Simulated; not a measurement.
## HgTe, pressure series

Start from HgTe in the zinc blende structure (space group F-43m, No. 216; a = 6.651 Å).

Cell and atoms are relaxed at each pressure.

Calculations: Kohn–Sham DFT with the PBE functional, run with PAW and 420 eV plane waves, no SOC, earlier PAW set.

Computed cases, in order: pressure −2 GPa; pressure −1 GPa; 0 GPa (base); pressure 1.8 GPa; pressure 4.2 GPa; pressure 9 GPa; pressure 18 GPa; pressure 30 GPa; pressure 45 GPa; pressure 60 GPa.

Q: Between which two neighbouring cases does the band gap open or close?

A: Between pressure 30 GPa (zero) and pressure 45 GPa (0.16 eV). The whole series: pressure −2 GPa: zero; pressure −1 GPa: zero; 0 GPa (base): zero; pressure 1.8 GPa: zero; pressure 4.2 GPa: zero; pressure 9 GPa: zero; pressure 18 GPa: zero; pressure 30 GPa: zero; pressure 45 GPa: 0.16 eV; pressure 60 GPa: 0.29 eV.

Spin-orbit coupling, missing from the scalar runs, can matter with Hg and Te. Load acts through the strain it causes; cell and atoms are relaxed under it. No phonon test of stability was made. Tetrahedral semiconductors of this kind turn to denser phases somewhere between about 1 and 50 GPa; those were not computed, so compressed cells here can lie past the real transition. The final runs are not spin-polarised. The zero or small gap of HgTe can change with the level of theory.
